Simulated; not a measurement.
rock salt MgO, (110) cell, strained to NbN (held in plane at the lattice of NbN) (the substrate's cell is 0.2 % off cubic on its mesh, so the two in-plane strains differ): strain +4.01 and +3.83 % in plane, -1.28 % along the normal after relaxing.

```xyz
4
Lattice="3.1284 0.0000 0.0000 0.0000 4.4167 0.0000 0.0000 0.0000 2.9693" Properties=species:S:1:pos:R:3 pbc="T T T"
Mg     0.0000     0.0000     0.0000
O      0.0000     2.2083     0.0000
Mg     1.5642     2.2083     1.4847
O      1.5642     0.0000     1.4847
```

Levels used, each named beside its values: PBE (plane waves to 420 eV, PAW); r2SCAN (plane waves to 500 eV, PAW); HSE06 (plane waves to 420 eV, PAW). Geometries and values that name no level are of the first. No spin–orbit coupling; PBE gaps are too small against experiment. Its k-point mesh 10×7×11, Fermi–Dirac width 0.01 eV. HSE06 ran on meshes of its own (6×5×7); its edges and gaps are taken over the mesh and over extra points off it, mostly where PBE has its edges.

All levels ran on one geometry.

| level | mesh | gap (eV) | valence edge over the mean potential (eV) | conduction edge (eV) |
|---|---|---|---|---|
| PBE | 10×7×11 | 3.68 | 4.50 | 8.17 |
| r2SCAN | 10×7×11 | 4.52 | 4.10 | 8.62 |
| HSE06 | 6×5×7 | 5.33 | 3.28 | 8.61 |
